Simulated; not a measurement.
The complex B on the Mg site + O vacancy in rock-salt MgO (the Mg site; O 2.13 Å away) and its isolated parts, with the Fermi level 2.20 eV above the valence-band maximum, each in its stable bound charge state.

Level of theory: PBE, PAW (plane waves to 420 eV). Details: 64-site cell; 2×2×2 shifted k-points; host gap 4.46 eV; charged states image-corrected; finite-size errors of tenths of an eV; flagged in the runs: for some of the defects a doubtful potential alignment, a strain field that reaches the edge of the cell.

```csv
defect,charge,"E_f, elements as references (eV)"
B on the Mg site,+1,3.25
O vacancy,+1,6.20
```

Task: Is the complex bound, by how much, and in which charge state?

Result: Of the complex's charges that were run (−1 to +2; +3 was not tried, so a lower state there isn't ruled out), +2 is the most stable, with E_f = 9.36 eV: 3.25 + 6.20 − (9.36) = 0.09 eV, within the error of this cell, so no clear binding in this charge state.
